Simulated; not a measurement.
Start of a relaxation of zinc blende SiC, (110) cell, strained to SiC +3.0% (held in plane at the lattice of SiC strained by +3 %):

```yaml
crystal:
  lattice:
    - [3.18997, 0.00000, 0.00000]
    - [0.00000, 4.51118, 0.00000]
    - [0.00000, 0.00000, 3.03202]
  atoms:
    - { symbol: Si, position: [0.00000, 0.00000, 0.00000] }
    - { symbol: C, position: [0.50000, 0.25000, 0.00000] }
    - { symbol: Si, position: [0.50000, 0.50000, 0.50000] }
    - { symbol: C, position: [0.00000, 0.75000, 0.50000] }
```

Computed with PBE (plane waves to 420 eV, PAW). Spin–orbit coupling is left out. Its k-point mesh 10×7×10, Fermi–Dirac width 0.01 eV.

Held fixed: cell quantities a, b, angles; free forces relaxed under 0.01 eV/Å.

Problem. What does it relax into, and how much energy is released?

Solution. The energy falls by 0.018 eV, and the end has space group Imm2, which the start had and the run cannot lower.

```yaml
crystal:
  lattice:
    - [3.18997, 0.00000, 0.00000]
    - [0.00000, 4.51118, 0.00000]
    - [0.00000, 0.00000, 3.07465]
  atoms:
    - { symbol: Si, position: [0.00000, 0.00123, 0.00000] }
    - { symbol: C, position: [0.50000, 0.24877, 0.00000] }
    - { symbol: Si, position: [0.50000, 0.50123, 0.50000] }
    - { symbol: C, position: [0.00000, 0.74877, 0.50000] }
```
